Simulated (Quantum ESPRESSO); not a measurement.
## Input and output of a self-consistent single point for Zn (P-3m1, 2 atoms in the cell) (Quantum ESPRESSO)

Computed with PBE, PSlibrary ultrasoft (PBE) pseudopotentials (plane waves; Quantum ESPRESSO 7.5).

This input was run:

```fortran
&CONTROL
  calculation = 'scf'
  prefix = 'scf'
  outdir = './tmp'
  pseudo_dir = './'
  verbosity = 'high'
  tprnfor = .true.
  tstress = .true.
/
&SYSTEM
  ibrav = 0
  nat = 2
  ntyp = 1
  ecutwfc = 50
  ecutrho = 300
  occupations = 'smearing'
  smearing = 'gaussian'
  degauss = 0.0073499
/
&ELECTRONS
  conv_thr = 1.0d-9
  mixing_beta = 0.3
/
ATOMIC_SPECIES
Zn    65.3800  Zn.pbe-dn-rrkjus_psl.1.0.0.UPF
ATOMIC_POSITIONS {alat}
Zn    0.500000000    0.288675135    0.483929462
Zn    0.500000000   -0.288675135    1.395676605
K_POINTS {automatic}
10 10 5  0 0 0
CELL_PARAMETERS {angstrom}
   1.336650083    -2.315145856     0.000000000
   1.336650083     2.315145856     0.000000000
   0.000000000     0.000000000     4.974750000
```

Output (repeated stretches shortened):

```
     file Zn.pbe-dn-rrkjus_psl.1.0.0.UPF: wavefunction(s)  3D renormalized
     Message from routine setup:
     using ibrav=0 with symmetry is DISCOURAGED, use correct ibrav instead
     G-vector sticks info
     --------------------
     sticks:   dense  smooth     PW     G-vecs:    dense   smooth      PW
     Sum         517     349    109                18147     9883    1727

     bravais-lattice index     =            0
     lattice parameter (alat)  =       5.0518  a.u.
     unit-cell volume          =     207.7753 (a.u.)^3
     number of atoms/cell      =            2
     number of atomic types    =            1
     number of electrons       =        24.00
     number of Kohn-Sham states=           16
     kinetic-energy cutoff     =      50.0000  Ry
     charge density cutoff     =     300.0000  Ry
     scf convergence threshold =      1.0E-09
     mixing beta               =       0.3000
     number of iterations used =            8  plain     mixing
     Exchange-correlation= PBE
                           (   1   4   3   4   0   0   0)

     crystal axes: (cart. coord. in units of alat)
               a(1) = (   0.500000  -0.866025   0.000000 )
               a(2) = (   0.500000   0.866025   0.000000 )
               a(3) = (   0.000000   0.000000   1.860902 )

     reciprocal axes: (cart. coord. in units 2 pi/alat)
               b(1) = (  1.000000 -0.577350  0.000000 )
               b(2) = (  1.000000  0.577350 -0.000000 )
               b(3) = ( -0.000000  0.000000  0.537374 )

     ./Zn.pbe-dn-rrkjus_psl.1.0.0.UPF
     Pseudo is Ultrasoft + core correction, Zval = 12.0
     Using radial grid of 1201 points,  6 beta functions with:
     Q(r) pseudized with 0 coefficients

     atomic species   valence    mass     pseudopotential
     Zn               12.00    65.38000     Zn( 1.00)

      6 Sym. Ops. (no inversion) found

   Cartesian axes

     site n.     atom                  positions (alat units)
         1        Zn     tau(   1) = (   0.5000000   0.2886751   0.4839295  )
         2        Zn     tau(   2) = (   0.5000000  -0.2886751   1.3956766  )

   Crystallographic axes

     site n.     atom                  positions (cryst. coord.)
         1        Zn     tau(   1) = (  0.3333333  0.6666667  0.2600510  )
         2        Zn     tau(   2) = (  0.6666667  0.3333333  0.7500000  )

     number of k points=    58  Gaussian smearing, width (Ry)=  0.0073
                       cart. coord. in units 2pi/alat
        k(    1) = (   0.0000000   0.0000000   0.0000000), wk =   0.0040000
        k(    2) = (   0.0000000   0.0000000   0.1074748), wk =   0.0080000
        k(    3) = (   0.0000000   0.0000000   0.2149495), wk =   0.0080000
   [... 55 lines left out ...]

     Dense  grid:    18147 G-vectors     FFT dimensions: (  27,  27,  54)

     Smooth grid:     9883 G-vectors     FFT dimensions: (  24,  24,  45)

     Initial potential from superposition of free atoms

     starting charge      23.9929, renormalised to      24.0000

     Self-consistent Calculation

     iteration #  1     ecut=    50.00 Ry     beta= 0.30
     Davidson diagonalization with overlap

---- Real-time Memory Report at c_bands before calling an iterative solver
           100 MiB given to the printing process from OS
            33 MiB allocation reported by mallinfo(arena+hblkhd)
------------------
     ethr =  1.00E-02,  avg # of iterations =  3.2

     Threshold (ethr) on eigenvalues was too large:
     Diagonalizing with lowered threshold

     Davidson diagonalization with overlap

---- Real-time Memory Report at c_bands before calling an iterative solver
           122 MiB given to the printing process from OS
            37 MiB allocation reported by mallinfo(arena+hblkhd)
------------------
     ethr =  2.66E-05,  avg # of iterations =  6.7

     total energy              =    -296.68682612 Ry
     estimated scf accuracy    <       0.00600241 Ry

     iteration #  2     ecut=    50.00 Ry     beta= 0.30
     Davidson diagonalization with overlap

---- Real-time Memory Report at c_bands before calling an iterative solver
           124 MiB given to the printing process from OS
            39 MiB allocation reported by mallinfo(arena+hblkhd)
------------------
     ethr =  2.50E-05,  avg # of iterations =  1.0

     total energy              =    -296.68749428 Ry
     estimated scf accuracy    <       0.00170184 Ry

     iteration #  3     ecut=    50.00 Ry     beta= 0.30
     Davidson diagonalization with overlap

---- Real-time Memory Report at c_bands before calling an iterative solver
           124 MiB given to the printing process from OS
            39 MiB allocation reported by mallinfo(arena+hblkhd)
------------------
     ethr =  7.09E-06,  avg # of iterations =  1.1

     total energy              =    -296.68767830 Ry
     estimated scf accuracy    <       0.00056494 Ry

   [... 5 blocks of this kind left out ...]

     iteration #  9     ecut=    50.00 Ry     beta= 0.30
     Davidson diagonalization with overlap

---- Real-time Memory Report at c_bands before calling an iterative solver
           126 MiB given to the printing process from OS
            41 MiB allocation reported by mallinfo(arena+hblkhd)
------------------
     ethr =  7.80E-11,  avg # of iterations =  1.8

     total energy              =    -296.68771235 Ry
     estimated scf accuracy    <          3.0E-09 Ry

     iteration # 10     ecut=    50.00 Ry     beta= 0.30
     Davidson diagonalization with overlap

---- Real-time Memory Report at c_bands before calling an iterative solver
           126 MiB given to the printing process from OS
            42 MiB allocation reported by mallinfo(arena+hblkhd)
------------------
     ethr =  1.26E-11,  avg # of iterations =  2.0

     End of self-consistent calculation

          k = 0.0000 0.0000 0.0000 (  1221 PWs)   bands (ev):

     0.5898   2.3984   3.0963   3.3241   3.3241   3.3737   3.3737   3.6980
     3.6980   3.9012   3.9012   7.3231   7.8498  24.3079  28.1591  28.1593

     occupation numbers
     1.0000   1.0000   1.0000   1.0000   1.0000   1.0000   1.0000   1.0000
     1.0000   1.0000   1.0000   1.0000   1.0000   0.0000   0.0000   0.0000

          k = 0.0000 0.0000 0.1075 (  1257 PWs)   bands (ev):

     0.8255   2.3672   3.1030   3.3217   3.3217   3.3628   3.3628   3.7230
     3.7230   3.8875   3.8875   5.3187  10.3829  21.2594  28.3934  28.3934

     occupation numbers
     1.0000   1.0000   1.0000   1.0000   1.0000   1.0000   1.0000   1.0000
     1.0000   1.0000   1.0000   1.0000   1.0000   0.0000   0.0000   0.0000

   [... 56 blocks of this kind left out ...]

     the Fermi energy is    10.7363 ev

!    total energy              =    -296.68771235 Ry
     estimated scf accuracy    <          1.9E-11 Ry
     smearing contrib. (-TS)   =      -0.00011105 Ry
     internal energy E=F+TS    =    -296.68760130 Ry

     The total energy is F=E-TS. E is the sum of the following terms:
     one-electron contribution =    -118.00354376 Ry
     hartree contribution      =      92.07541092 Ry
     xc contribution           =     -94.37422364 Ry
     ewald contribution        =    -176.38524482 Ry

     convergence has been achieved in  10 iterations

     Forces acting on atoms (cartesian axes, Ry/au):

     atom    1 type  1   force =     0.00000000    0.00000000   -0.00354522
     atom    2 type  1   force =     0.00000000    0.00000000    0.00354522

     Total force =     0.005014     Total SCF correction =     0.000031

          total   stress  (Ry/bohr**3)                   (kbar)     P=      -31.76
  -0.00024806   0.00000000   0.00000000          -36.49        0.00        0.00
   0.00000000  -0.00024806   0.00000000            0.00      -36.49        0.00
   0.00000000   0.00000000  -0.00015159            0.00        0.00      -22.30

   JOB DONE.
```

The run converged in 10 iterations.

The starting cell has typed, rounded lattice constants, without a prior relaxation at this level. Its lattice was rescaled by up to half a per cent. One atom was moved a little off its site on purpose. With a pressure of about -3 GPa the cell is away from its equilibrium volume at this level.
